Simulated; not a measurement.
# BN: response to strain

Base system: BN in the wurtzite structure (space group P6_3mc, No. 186; a = 2.555 Å, c = 4.225 Å). Axes: x lies along a and z along c of the hexagonal cell.

Strains are applied to the cell and any free atomic positions relax.

Computed with PBE, without spin-orbit coupling.

Notes on the quantities. energy relative to the base: free energy F.

| case | band gap | energy relative to the base | volume per atom |
|---|---|---|---|
| base | 5.23 eV | 0 meV/atom | 5.97 Å³ |
| uniaxial strain ε_xx = −3.00 % | … | … | 5.79 Å³ |
| uniaxial strain ε_xx = −2.40 % | 5.01 eV | +10 meV/atom | 5.83 Å³ |
| uniaxial strain ε_xx = −1.80 % | 5.07 eV | +5.8 meV/atom | 5.86 Å³ |
| uniaxial strain ε_xx = −1.20 % | 5.13 eV | +2.5 meV/atom | 5.90 Å³ |
| uniaxial strain ε_xx = −0.60 % | 5.18 eV | +0.6 meV/atom | 5.93 Å³ |

Task: Fill in the withheld entries from the trend.

Result: 
- uniaxial strain ε_xx = −3.00 %, band gap: 4.95 eV
- uniaxial strain ε_xx = −3.00 %, energy relative to the base: +17 meV/atom

No phonon test of stability was made.
